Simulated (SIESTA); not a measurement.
A self-consistent single point of SiSe₂ (Ibam, 6 atoms in the cell) with SIESTA.

Level of theory: GGA PBE, numerical atomic orbitals TZP, PseudoDojo PBE standard norm-conserving potentials (rewritten from UPF to PSML) run with SIESTA 5.4.2.

The change in words: lattice scaled by 0.98. Reference geometry:
```
CELL_PARAMETERS angstrom
     -3.37207     4.77154     2.96496
      3.37207    -4.77154     2.96496
      3.37207     4.77154    -2.96496
ATOMIC_POSITIONS crystal
  Si 0.75000 0.75000 0.00000
  Si 0.25000 0.25000 0.00000
  Se 0.37364 0.68927 0.06291
  Se 0.62636 0.31073 0.93709
  Se 0.12636 0.18927 0.31563
  Se 0.87364 0.81073 0.68437
```

Reference input (self-consistent single point, DFT, GGA PBE, numerical atomic orbitals TZP, PseudoDojo PBE standard norm-conserving potentials (rewritten from UPF to PSML)): XC.functional = GGA; XC.authors = PBE; potentials = PseudoDojo PBE standard; PAO.BasisSize = TZP; PAO.EnergyShift = 0.005 Ry; MeshCutoff = 350 Ry; kgrid.MonkhorstPack = 3 3 3; OccupationFunction = FD; ElectronicTemperature = 10 K; MaxSCFIterations = 150; SCF.Mixer.Method = Broyden; SCF.Mixer.Weight = 0.2. This run's input differs from it in these lines:

```diff
@@ -10,7 +10,7 @@
 %endblock ChemicalSpeciesLabel
-LatticeConstant              6.552056 Ang
+LatticeConstant              6.421015 Ang
 %block LatticeVectors
-    -0.514657537    0.728251560    0.452523147
-     0.514657537   -0.728251560    0.452523147
-     0.514657537    0.728251560   -0.452523147
+    -0.514657574    0.728251530    0.452523160
+     0.514657574   -0.728251530    0.452523160
+     0.514657574    0.728251530   -0.452523160
 %endblock LatticeVectors
@@ -18,8 +18,8 @@
 %block AtomicCoordinatesAndAtomicSpecies
-    -0.000000000    0.000000000    0.678784720  1
-     0.000000000    0.000000000    0.226261573  1
-     0.194818464   -0.184043734    0.452523147  2
-     0.319839073    0.912295294    0.000000000  2
-     0.194818464    0.184043734   -0.000000000  2
-     0.319839073    0.544207825    0.452523147  2
+     0.000000000    0.000000000    0.678784740  1
+     0.000000000    0.000000000    0.226261580  1
+     0.194818478   -0.184043727    0.452523160  2
+     0.319839096    0.912295257    0.000000000  2
+     0.194818478    0.184043727   -0.000000000  2
+     0.319839096    0.544207804    0.452523160  2
 %endblock AtomicCoordinatesAndAtomicSpecies
```

The program printed (abridged):

```
        iscf     Eharris(eV)        E_KS(eV)     FreeEng(eV)     dDmax    Ef(eV) dHmax(eV)
   scf:    1   -13417.270752   -13424.245958   -13424.245958  1.452799 -5.155113  1.686543
   scf:    2   -13424.786811   -13424.556914   -13424.556914  0.048066 -5.202229  0.724463
   scf:    3   -13424.658417   -13424.631205   -13424.631205  0.038380 -5.318640  0.354758
   scf:    4   -13424.639478   -13424.635971   -13424.635971  0.011723 -4.073517  0.026345
   scf:    5   -13424.636001   -13424.636155   -13424.636155  0.002434 -4.081391  0.032203
   scf:    6   -13424.636346   -13424.636287   -13424.636287  0.003240 -4.099925  0.002700
   scf:    7   -13424.636288   -13424.636287   -13424.636287  0.000081 -4.100435  0.002127
   scf:    8   -13424.636288   -13424.636288   -13424.636288  0.000067 -4.100793  0.001465
   scf:    9   -13424.636288   -13424.636288   -13424.636288  0.000050 -4.101058  0.000961
SCF Convergence by DM+H criterion
max |DM_out - DM_in|         :     0.0000498436
max |H_out - H_in|      (eV) :     0.0009610859
SCF cycle converged after 9 iterations

Using DM_out to compute the final energy and forces

siesta: E_KS(eV) =           -13424.6363

siesta: E_KS - E_eggbox =    -13424.6363

siesta: Atomic forces (eV/Ang):
     1   -0.000501    0.000197   -0.001090
     2    0.000501   -0.000197    0.001090
     3    1.182690   -1.031677   -0.000489
     4   -1.182690    1.031677    0.000489
     5    1.184614    1.033073    0.000216
     6   -1.184613   -1.033074   -0.000216
   Tot    0.000001   -0.000000   -0.000001
   Max    1.184614
   Res    0.740395    sqrt( Sum f_i^2 / 3N )
   Max    1.184614    constrained

   [... lines left out ...]
siesta: FreeEng =    -13424.636288
siesta: Cell volume =        179.602191 Ang**3
siesta:          54.25525003         45.42998148  kBar
   [... lines left out ...]

              2.001   0.011   0.021   0.027   0.009   0.020

mulliken: Qtot =       72.000

Mulliken Atomic Populations:
Atom #   charge [q] valence [e]  Species
     1    -0.716867    4.716867  Si
     2    -0.716867    4.716867  Si
     3     0.358457   15.641543  Se
     4     0.358457   15.641543  Se
     5     0.358410   15.641590  Se
     6     0.358410   15.641590  Se
 Total     0.000000
```

The run converged in 9 iterations. Against the reference run the free energy goes up by 39.5 meV/atom, the pressure goes from 1.84 to 5.43 GPa, the largest force goes from 0.652 to 1.572 eV/Å and the gap on the mesh goes from 2.334 to 2.493 eV.

The starting cell comes from a database of computed structures (which also holds hypothetical and non-ambient phases and stackings), without a prior relaxation at this level. Its lattice was rescaled by a random factor within 2.5 % of one. For this run, on top of that: lattice scaled by 0.98. Values carry the incompleteness of an atom-centred basis. The Mulliken charges depend strongly on that basis: their sign (Si negative, Se positive) is opposite to what the electronegativities give and doesn't show the real polarity of the bonds. With a pressure of about 5 GPa the cell is away from its equilibrium volume at this level. Forces in this geometry exceed 1 eV/Å.

Cost on one core of a shared machine: roughly 70 s.
